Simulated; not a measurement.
Input:

```yaml
crystal:
  lattice:
    - [5.28937, 0.00000, 0.00000]
    - [0.00000, 5.28937, 0.00000]
    - [0.00000, 0.00000, 5.28937]
  atoms:
    - { symbol: Ba, position: [0.00000, 0.50000, 0.50000] }
    - { symbol: Ba, position: [0.50000, 0.00000, 0.50000] }
    - { symbol: Ba, position: [0.50000, 0.50000, 0.00000] }
    - { symbol: Si, position: [0.00000, 0.00000, 0.00000] }
    - { symbol: O, position: [0.50000, 0.50000, 0.50000] }
```

Method: r2SCAN, rigid bands (plane waves, PAW, scalar-relativistic). Condition of this run: functional r2SCAN on the same cell. How the cell was made: cell and atoms relaxed with PBEsol.

### Question
Is this a good metal at this level?

### Answer
No. No gap is resolved, and few carriers conduct, as in a semimetal or a zero-gap semiconductor. N(E_F) = 0.092 states/eV a cell at 300 K and the Drude plasma energy along the best axis is 0.40 eV, several times under that of a simple or noble metal.

Spin-orbit coupling is left out; it can open or close a small gap.

Computed structure with no diffraction record at hand here (it may be known, metastable or hypothetical): Ba3SiO (Pm-3m).
